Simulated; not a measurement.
Starting structure for the (010) surface of alpha gallium in its 1x1 cell, outermost plane spacing 1.45 Å in the ideal cut.

```yaml
crystal:
  lattice:
    - [4.57823, 0.00000, 0.00000]
    - [0.00000, 4.58456, 0.00000]
    - [0.00000, 0.00000, 29.50000]
  atoms:
    - { symbol: Ga, position: [0.50000, 0.58225, 0.27865] }
    - { symbol: Ga, position: [0.00000, 0.91775, 0.27865] }
    - { symbol: Ga, position: [0.50000, 0.08225, 0.32781] }
    - { symbol: Ga, position: [0.00000, 0.41775, 0.32781] }
    - { symbol: Ga, position: [0.00000, 0.58225, 0.40983] }
    - { symbol: Ga, position: [0.50000, 0.91775, 0.40983] }
    - { symbol: Ga, position: [0.00000, 0.08225, 0.45899] }
    - { symbol: Ga, position: [0.50000, 0.41775, 0.45899] }
    - { symbol: Ga, position: [0.50000, 0.58225, 0.54101] }
    - { symbol: Ga, position: [0.00000, 0.91775, 0.54101] }
    - { symbol: Ga, position: [0.50000, 0.08225, 0.59017] }
    - { symbol: Ga, position: [0.00000, 0.41775, 0.59017] }
    - { symbol: Ga, position: [0.00000, 0.58225, 0.67219] }
    - { symbol: Ga, position: [0.50000, 0.91775, 0.67219] }
    - { symbol: Ga, position: [0.00000, 0.08225, 0.72135] }
    - { symbol: Ga, position: [0.50000, 0.41775, 0.72135] }
```

The numbers are results of PBE (plane waves to 420 eV, PAW), not measurements.

Set-up: 16 atoms, 13.1 Å thick at the start; mesh 8x8x1; 0.1 eV smearing; dipole correction on; all atoms relaxed; held to the start's symmetry, so lower structures may exist; no spin, no spin-orbit, no U.

### Question
Which atoms move most when this structure relaxes, how far, and what energy is gained?

### Answer
the energy falls by 0.098 eV. Moves over a fifth of the largest (Å, atoms counted from 1):

```json
[
 {"atom": "Ga1", "Δx": "0.00", "Δy": "0.04", "Δz": "-0.24"},
 {"atom": "Ga2", "Δx": "0.00", "Δy": "-0.04", "Δz": "-0.24"},
 {"atom": "Ga15", "Δx": "0.00", "Δy": "0.04", "Δz": "0.24"},
 {"atom": "Ga16", "Δx": "0.00", "Δy": "-0.04", "Δz": "0.24"},
 {"atom": "Ga3", "Δx": "0.00", "Δy": "0.04", "Δz": "-0.10"},
 {"atom": "Ga4", "Δx": "0.00", "Δy": "-0.04", "Δz": "-0.10"},
 {"atom": "Ga13", "Δx": "0.00", "Δy": "0.04", "Δz": "0.10"},
 {"atom": "Ga14", "Δx": "0.00", "Δy": "-0.04", "Δz": "0.10"},
 {"atom": "Ga5", "Δx": "0.00", "Δy": "0.01", "Δz": "-0.06"},
 {"atom": "Ga6", "Δx": "0.00", "Δy": "-0.01", "Δz": "-0.06"},
 {"atom": "Ga11", "Δx": "0.00", "Δy": "0.01", "Δz": "0.06"},
 {"atom": "Ga12", "Δx": "0.00", "Δy": "-0.01", "Δz": "0.06"}
]
```

Path of the relaxation:

```json
[
 {"step": "1", "E − E_final (eV)": "0.098", "largest force component (eV/Å)": "0.189"},
 {"step": "2", "E − E_final (eV)": "0.020", "largest force component (eV/Å)": "0.083"},
 {"step": "3", "E − E_final (eV)": "0.000", "largest force component (eV/Å)": "0.008"},
 {"step": "4", "E − E_final (eV)": "0.000", "largest force component (eV/Å)": "0.008"}
]
```
